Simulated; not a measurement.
## BN, response to strain

The parent structure is BN in the h-BN type structure (space group P6_3/mmc, No. 194; a = 2.5064 Å, c = 6.6147 Å; layered, stacked along the Cartesian z axis). Axes: x lies along a and z along c of the hexagonal cell.

Strains are applied to the cell and any free atomic positions relax; under stress the whole cell relaxes.

Computed with PBE-D3(BJ), no spin-orbit coupling.

Notes on the quantities. pressure: mean of the normal stresses, compression positive.

| change | band gap | smallest direct gap | pressure |
|---|---|---|---|
| base | 4.24 eV | 4.64 eV | 0.00 GPa |
| uniaxial strain ε_xx = −0.88 % | 4.23 eV | 4.67 eV | 3.23 GPa |
| uniaxial strain ε_yy = −0.84 % | 4.24 eV | 4.67 eV | 3.08 GPa |
| uniaxial stress, 8 GPa compression along x | 4.21 eV | 4.67 eV | – |
| tensor shear ε_yz = +1.84 % | … | … | -0.06 GPa |

Problem. Complete the table.

Solution. 
- tensor shear ε_yz = +1.84 %, band gap: 4.22 eV
- tensor shear ε_yz = +1.84 %, smallest direct gap: 4.47 eV

Stability under load was not tested beyond the relaxation.
